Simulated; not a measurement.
## PBE against r2SCAN: Ge, biaxial strain +1.59 %, plane normal [111], relaxed out of plane

Take Ge in the diamond structure (space group Fd-3m, No. 227; a = 5.762 Å) as the base. Axes: x, y, z lie along the cube axes.

(Cell as relaxed with PBE.)

Levels (PAW, earlier PAW set): PBE (420 eV, scalar-relativistic without spin-orbit coupling); r2SCAN (500 eV, without spin-orbit coupling).

Each level relaxes its own structure.

| base | PBE | r2SCAN |
|---|---|---|
| volume per atom | 23.92 Å³ | 22.82 Å³ |
| lattice parameter a | 5.762 Å | 5.673 Å |
| band gap | zero | 0.37 eV |

One thing is altered: tensile biaxial strain of 1.59 % in the plane normal to [111], as in epitaxy on a mismatched substrate; the out-of-plane cell vector and the atoms relax.

```tsv
quantity	PBE	r2SCAN
energy relative to the base (free energy F)	+5.2 meV/atom	(withheld)
pressure (mean of the normal stresses, compression positive)	-1.4 GPa	(withheld)
shortest interatomic distance	2.500 Å	(withheld)
```

Given the PBE results, estimate those of r2SCAN.


- energy relative to the base (free energy F), r2SCAN: +6.1 meV/atom
- pressure (mean of the normal stresses, compression positive), r2SCAN: -1.7 GPa
- shortest interatomic distance, r2SCAN: 2.461 Å

PBE's energy relative to the base lies 0.9 meV/atom below r2SCAN's; PBE's pressure lies 0.3 GPa above r2SCAN's; PBE's shortest interatomic distance lies 0.039 Å above r2SCAN's (1.6 %). Neither level is exact; r2SCAN is the comparison here, not a measurement.

No phonon test of stability was made. Gaps under 0.05 eV, about the width of the smearing, are given as zero. A zero or small gap of Ge and Ge under biaxial strain +1.59 %, plane normal [111], relaxed out of plane can be the functional's error rather than a property of the material.
